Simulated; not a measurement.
Start of a relaxation of wurtzite AlN strained to alpha Rh2O3 (strained as in a stack):

```xyz
4
Lattice="2.9877 0.0000 0.0000 -1.4938 2.5874 0.0000 0.0000 0.0000 5.1325" Properties=species:S:1:pos:R:3 pbc="T T T"
Al     1.4938     0.8625     2.5520
Al     0.0000     1.7249     5.1182
N      1.4938     0.8625     4.5102
N      0.0000     1.7249     1.9440
```

The numbers are results of PBE (plane waves to 420 eV, PAW), not measurements. Spin–orbit coupling is left out. Its k-point mesh 10×10×5, Fermi–Dirac width 0.01 eV.

Held fixed: cell quantities a, b, gamma; free forces relaxed under 0.02 eV/Å.

### Question
What does it relax into, and how much energy is released?

### Answer
The energy falls by 0.053 eV, and the end has space group P6_3mc, which the start had and the run cannot lower.

```xyz
4
Lattice="2.9877 0.0000 0.0000 -1.4938 2.5874 0.0000 0.0000 0.0000 5.1341" Properties=species:S:1:pos:R:3 pbc="T T T"
Al     1.4938     0.8625     2.5845
Al     0.0000     1.7249     5.1515
N      1.4938     0.8625     4.4800
N      0.0000     1.7249     1.9129
```
